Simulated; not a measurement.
# Carrier properties of AlN under load (space group I-4m2)

Data:

```
CELL_PARAMETERS angstrom
      0.00000     2.27736     2.07989
      2.27736     0.00000     2.07989
      2.27736     2.27736     0.00000
ATOMIC_POSITIONS crystal
  Al 0.00000 0.00000 0.00000
  N  0.25000 0.25000 0.25000
```

The numbers are results of PBE with spin-orbit coupling, rigid bands (plane waves, PAW), not measurements. Condition of this run: biaxial stress in (001) of -9 GPa (compression positive) (the target of the relaxation). Geometry: cell and atoms relaxed with PBEsol, then loaded as said.

| Item | Result |
|---|---|
| band gap | 2.90 eV |
| electron conductivity mass (300 K, dilute) | 0.38 (x), 0.38 (y), 0.45 (z) mₑ |
| hole conductivity mass (300 K, dilute) | 1.61 (x), 1.61 (y), 0.63 (z) mₑ |
| effective density of states N_c (300 K) | 6.3e18 cm⁻³ |
| effective density of states N_v (300 K) | 3.1e19 cm⁻³ |
| density-of-states mass, electrons | 0.40 mₑ |
| density-of-states mass, holes | 1.16 mₑ |
| Seebeck coefficient, n-type 1e19 cm⁻³, 300 K | -187 μV/K |
| Seebeck coefficient, p-type 1e19 cm⁻³, 300 K | 359 μV/K |

Rigid bands; masses and Seebeck coefficients take one relaxation time τ for all states and one kind of carrier; polarons and phonon drag are left out. Geometry: cell and atoms relaxed with PBEsol.
